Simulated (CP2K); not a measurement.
CP2K run on AlSb (F-43m, 2 atoms in the cell): zone-centre phonon calculation.

Method of the run: PBE, GPW, TZVP-MOLOPT-SR-GTH basis, GTH-PBE potentials (GTH_POTENTIALS) (CP2K 2026.2).

```xyz
2
Lattice="4.3286 0.0000 0.0000 2.1643 3.7487 0.0000 2.1643 1.2496 3.5343" Properties=species:S:1:pos:R:3 pbc="T T T"
Al     0.0000     0.0000     0.0000
Sb     2.1643     1.2496     0.8836
```

Reference input (self-consistent single point, DFT PBE, GPW, TZVP-MOLOPT-SR-GTH basis, GTH-PBE potentials (GTH_POTENTIALS)): CUTOFF = 400 Ry; REL_CUTOFF = 40 Ry; SMEAR/METHOD = FERMI_DIRAC; ELECTRONIC_TEMPERATURE = 116.05 K; KPOINTS/SCHEME = MONKHORST-PACK 4 4 4; GAMMA_CENTERED = T; XC_FUNCTIONAL = PBE; Al/BASIS_SET = TZVP-MOLOPT-SR-GTH-q3; Al/POTENTIAL = GTH-PBE-q3; Sb/BASIS_SET = TZVP-MOLOPT-SR-GTH-q5; Sb/POTENTIAL = GTH-PBE-q5; METHOD = GPW. This run's input differs from it in these lines:

```diff
@@ -2,3 +2,3 @@
   PROJECT scf
-  RUN_TYPE ENERGY_FORCE
+  RUN_TYPE VIBRATIONAL_ANALYSIS
   PRINT_LEVEL MEDIUM
@@ -7,3 +7,2 @@
   METHOD Quickstep
-  STRESS_TENSOR ANALYTICAL
   &DFT
@@ -14,2 +13,3 @@
       EPS_DEFAULT 1E-11
+      EXTRAPOLATION USE_GUESS
     &END QS
@@ -22,3 +22,3 @@
       SCF_GUESS ATOMIC
-      EPS_SCF 1E-7
+      EPS_SCF 1E-8
       MAX_SCF 100
@@ -33,9 +33,5 @@
       &END MIXING
-      &SMEAR ON
-        METHOD FERMI_DIRAC
-        ELECTRONIC_TEMPERATURE [K] 116.05
-      &END SMEAR
     &END SCF
     &KPOINTS
-      SCHEME MONKHORST-PACK 4 4 4
+      SCHEME MONKHORST-PACK 6 6 6
       GAMMA_CENTERED T
@@ -47,12 +43,2 @@
     &PRINT
-      &MO
-        EIGENVALUES T
-        OCCUPATION_NUMBERS T
-        NDIGITS 8
-        FILENAME mo
-        &EACH
-          QS_SCF 0
-        &END EACH
-        ADD_LAST NUMERIC
-      &END MO
       &MULLIKEN ON
@@ -84,6 +70,13 @@
     &END FORCES
-    &STRESS_TENSOR ON
-    &END STRESS_TENSOR
   &END PRINT
 &END FORCE_EVAL
+&VIBRATIONAL_ANALYSIS
+  DX 0.01
+  FULLY_PERIODIC T
+  NPROC_REP 1
+  &PRINT
+    &PROGRAM_RUN_INFO ON
+    &END PROGRAM_RUN_INFO
+  &END PRINT
+&END VIBRATIONAL_ANALYSIS
```

Output, abridged:

```
 GLOBAL| Method name                                                        CP2K
 GLOBAL| Project name                                                        scf
 GLOBAL| Run type                                           VIBRATIONAL_ANALYSIS

 CELL| Volume [angstrom^3]:                                            57.349635
   [... lines left out ...]
     4 Sb  -8.530905E-01 -3.668745E-07 -2.595384E-07  4.016561E-01  4.220684E-06
     5 Sb  -3.669059E-07 -8.530900E-01  7.162798E-08  4.103882E-06  4.016526E-01
     6 Sb  -2.595815E-07  9.968019E-06 -8.530972E-01  2.901948E-06 -4.937674E-06

                   6
     1 Al  -2.583156E-07
     2 Al   7.233250E-08
     3 Al  -8.531015E-01
     4 Sb   2.993102E-06
     5 Sb   1.623822E-06
     6 Sb   4.016571E-01

 VIB| Cartesian Low frequencies ---
 VIB|  4.4608649E-05  4.9511197E-05  5.7870727E-05  2.2138125E+00  2.2138168E+00
 VIB|  2.2138339E+00

 VIB| Eigenvectors before removal of rotations and translations

                   1             2             3             4             5
     1 Al  -5.872258E-02 -3.439571E-01  2.442488E-01 -4.351492E-01 -7.921407E-01
     2 Al   3.250991E-01  1.202554E-01  2.475096E-01  7.760547E-01 -4.349966E-01
     3 Al  -2.688399E-01  2.205527E-01  2.459545E-01  1.642348E-01 -4.334181E-02
     4 Sb  -1.247401E-01 -7.306412E-01  5.188362E-01  2.048506E-01  3.729096E-01
     5 Sb   6.905846E-01  2.554493E-01  5.257630E-01 -3.653349E-01  2.047798E-01
     6 Sb  -5.710692E-01  4.685058E-01  5.224655E-01 -7.731610E-02  2.040471E-02

                   6
     1 Al  -4.178538E-02
     2 Al   1.646367E-01
     3 Al  -8.886712E-01
     4 Sb   1.967135E-02
     5 Sb  -7.750809E-02
     6 Sb   4.183514E-01

 VIB| Frequencies after removal of the rotations and translations

 VIB| Internal  Low frequencies ---
 VIB|  2.2138125E+00  2.2138168E+00  2.2138339E+00

 VIB|                        NORMAL MODES - CARTESIAN DISPLACEMENTS
 VIB|
 VIB|                         1                    2                    3
 VIB|Frequency (cm^-1)  3.2655380419E+02    3.2655412025E+02    3.2655538219E+02
 VIB|Red.Masses (a.u.)  3.1417777388E+01    3.1417777388E+01    3.1417777388E+01
 VIB|Frc consts (a.u.)  1.2678748815E-01    1.2678773358E-01    1.2678871350E-01
  ATOM  EL               X     Y     Z       X     Y     Z       X     Y     Z
     1  Al             -0.47  0.84  0.18    0.85  0.47  0.05    0.05 -0.18  0.96
     2  Sb              0.10 -0.19 -0.04   -0.19 -0.10 -0.01   -0.01  0.04 -0.21
```

The run converged in 13 iterations. 

Summary of the result:
Zone-centre optical frequencies, without LO–TO splitting (cm⁻¹; negative means imaginary): 327, 327, 327. In this polar crystal the longitudinal mode would lie higher once the long-range electric field is included.

The starting cell has typed, rounded lattice constants, without a prior relaxation at this level. Its lattice was rescaled by up to half a per cent. Values carry the incompleteness of an atom-centred basis.

Cost on one core of a shared machine: roughly 3 min.
